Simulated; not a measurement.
Surface: Si(100) 2x1 dimer surface, one row of 4 dimers, 5 layers, bottom layer H-capped and fixed, every top atom capped by H; cell 7.7 x 15.3 Å; two neighbouring H replaced by OH; about 5 Å thick over the host's atoms, 24 atoms held; the lower dihydride is canted and the layers over it are shifted sideways by a few tenths of an Å, alike in all states. Calculation: PBE-D3(BJ) (plane waves to 420 eV, PAW). k mesh 2 x 1 x 1. The slab states were run without spin polarisation. No spin-orbit coupling. No Hubbard U. A thicker slab, a larger cell or a denser mesh can move such energies by a tenth of an eV or more. All energies are electronic energies at 0 K, without vibrations. Each state was relaxed from one prepared geometry.

End state of this step: H2O attacks the fragment of WCl6 (once exchanged) and HCl forms. Atoms near the product:

```csv
atom,x (Å),y (Å),z (Å)
H(30),1.102,4.482,9.008
H(31),4.645,4.492,9.006
O(62),4.495,8.187,9.115
W(a0),4.886,8.615,10.859
Cl(a2),5.389,9.285,13.037
Cl(a3),3.361,10.384,10.732
Cl(a4),6.459,6.928,10.973
Cl(a5),6.566,10.127,10.089
Cl(a6),2.879,4.405,11.556
O(b0),3.527,7.478,11.578
H(b1),3.151,5.678,11.397
H(b2),3.217,7.638,12.486
```

Q: What energy does it take to move HCl into the gas, one a cell, with the surface relaxed behind it, and what are its closest contacts before it leaves?

A: 0.27 eV. Its closest contacts to the rest of the cell: H(b1)...O(b0) 1.85 Å, H(b1)...H(b2) 2.24 Å, H(b1)...H(31) 3.06 Å.
